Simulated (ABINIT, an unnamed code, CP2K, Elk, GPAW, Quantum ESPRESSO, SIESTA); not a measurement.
# Code comparison for ZnS (P6_3mc, 4 atoms in the cell)

Self-consistent single point.

```xyz
4
Lattice="3.7620 0.0000 0.0000 -1.8810 3.2580 0.0000 0.0000 0.0000 6.1662" Properties=species:S:1:pos:R:3 pbc="T T T"
Zn     0.0000     2.1720     0.0009
Zn     1.8810     1.0860     3.0840
S      0.0000     2.1720     2.3115
S      1.8810     1.0860     5.3946
```

All programs got the same cell, k-point mesh and kind of occupations (in the unnamed code's words: kpoints.mp_grid.grid = 5 5 3; scf.occupations.method = fermi_dirac; scf.occupations.width = 0.0037 Ry); potentials, basis and cutoffs are each program's usual ones.

| code | model | pressure (GPa) | largest force (eV/Å) | gap on the mesh (eV) | k-points | cutoff |
|---|---|---|---|---|---|---|
| Quantum ESPRESSO | PBE, GBRV 1.5 ultrasoft (PBE) pseudopotentials | 5.14 | 0.023 | 2.372 | 10 | 50 Ry |
| Elk | PBE, all-electron FP-LAPW, Elk's shipped species files, APW+lo basis with extra local orbitals | – | 0.021 | 2.373 | 15 | rgkmax 8 |
| GPAW | PBE, GPAW PAW datasets PBE (gpaw-data 1.0.1) | 5.44 | 0.024 | 2.370 | 10 | 800 eV |
| unnamed code | PBE, default PAW files | 5.27 | 0.023 | 2.377 | 10 | default |
| SIESTA | GGA PBE, numerical atomic orbitals DZP, PseudoDojo PBE standard norm-conserving potentials (rewritten from UPF to PSML) | 4.39 | 0.032 | 2.914 | 38 | grid 300 Ry |
| CP2K | PBE, GPW, DZVP-MOLOPT-SR-GTH basis, GTH-PBE potentials (GTH_POTENTIALS) | 5.79 | 0.033 | 2.360 | 38 | grid 600 Ry |
| ABINIT | PBE, PAW (JTH v2.0 PBE PAW) | 5.23 | 0.023 | 2.365 | 10 | 30 Ha |

A dash marks a value that a program does not give, or that is left out as unsure.

Gaps are read on the mesh.

The spread over the programs that give each value: pressure within 1.40 GPa; largest force within 0.012 eV/Å; gap on the mesh within 0.554 eV.

The starting cell comes from a database of computed structures (which also holds hypothetical and non-ambient phases and stackings), without a prior relaxation at this level. Its lattice was rescaled by a random factor within 2.5 % of one. On the unnamed code's run: In the base run, with a pressure of about 5 GPa the cell is away from its equilibrium volume at this level.

Problem. Why do the programs differ, and what cannot be compared?

Solution. Differences of this kind can come from the potentials, where these differ, and from what each basis and cutoff leave unconverged. The valence holds different numbers of electrons (Quantum ESPRESSO 52, GPAW 36, the unnamed code 36, SIESTA 52, CP2K 36, ABINIT 36). The zero of total energies and Fermi levels follows the potentials and each program's conventions, so they are not compared here. SIESTA and CP2K use small atom-centred bases, whose incompleteness enters pressures, forces and empty levels differently from a plane-wave cutoff. Elk treats all electrons, but the usual bases taken here (sphere radii, linearisation, local orbitals, empty states) were not tested for convergence, so the values are no reference for the others. The unnamed code's pressure is given at a fixed set of plane waves, as the other plane-wave codes print theirs; with its correction for the finite basis it is 5.35 GPa. The unnamed code's smearing width was typed in Ry to four decimals, so it matches the others to a few per cent. The programs reduce the same mesh by symmetry to different extents, which changes the work and not the result. In the gap, SIESTA (by 0.544) lies more than 0.12 eV from the median of the plane-wave programs.

Left out of this page: FLEUR (with a known weakness of the program).

Keys are those of the unnamed code.
